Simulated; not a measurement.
# V_Ta+Si_Ta in epsilon TaN

These are PBE, PAW (plane waves to 420 eV) values and carry that method's errors. Details: 72-site cell; 4×4×4 Γ-centred k-points; start: the Ta(1) site; Ta(1) 2.92 Å away, along c; no spin–orbit coupling; finite-size errors of tenths of an eV; the relaxation kept the symmetry of the starting site; relaxed from one start, so a lower configuration may exist; flagged in the runs: a host that isn't quite at rest in this cell.

Neighbours after relaxation, in Å: of the emptied site: N 2.08, N 2.08, N 2.08, Ta 2.87, N 3.15, N 3.15, N 3.15; of the Si atom: N 1.86, N 1.86, N 1.86, Ta 2.51.

Formation energies E_f are those of the neutral cell. Chemical conditions: N-richest allowed (Δμ(Ta) = -1.66 eV, Δμ(Si) = -1.59 eV, bounded by Ta3N5 (Cmcm), beta Si3N4; only phases computed here count, gases as isolated molecules at 0 K); Ta-richest allowed (Δμ(Ta) = -0.41 eV, Δμ(Si) = -0.86 eV, bounded by Ta2N (P-31m), Ta2Si (I4/mcm); only phases computed here count, gases as isolated molecules at 0 K). Reference phases: Si: silicon, Ta: bcc Ta.

The name describes the start; the neighbours show where the atoms ended.

```csv
charge,moment (μB),point group,largest move off a lattice site (Å),"E_f, N-richest allowed (eV)","E_f, Ta-richest allowed (eV)"
0,not spin-polarised,C3v,0.47,3.76,5.53
```

Point groups are those of the whole cell at tolerances of 0.03 and 0.1 Å ("near" where only the looser one holds); none is given for unsettled states.

Flagged in the runs: a host that isn't quite at rest in this cell.

All states together cost around 2.0 core-hours (rough).
